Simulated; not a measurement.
Data:

```yaml
crystal:
  lattice:
    - [0.00000, 2.95065, 3.12318]
    - [2.95065, 0.00000, 3.12318]
    - [2.95065, 2.95065, 0.00000]
  atoms:
    - { symbol: Zn, position: [0.50000, 0.50000, 0.50000] }
    - { symbol: Te, position: [0.25000, 0.25000, 0.25000] }
```

Calculation: PBEsol with spin-orbit coupling, rigid bands (plane waves, PAW). Condition of this run: biaxial stress xx = yy = 2 GPa (compression positive) (the target of the relaxation). Geometry: cell and atoms relaxed with PBEsol, then loaded as said.

Task: Predict the hole conductivity mass (n e² τ/σ) at 300 K, by direction if it differs.

Result: 0.25 (x), 0.25 (y), 0.51 (z) mₑ.

Task: What conductivity effective mass do dilute electrons have at 300 K?

Result: 0.091 (x), 0.091 (y), 0.093 (z) mₑ.

Task: And the band gap?

Result: 0.98 eV at this level; semilocal functionals usually fall short of the measured gap.

Rigid bands, one relaxation time for all states, no polarons.
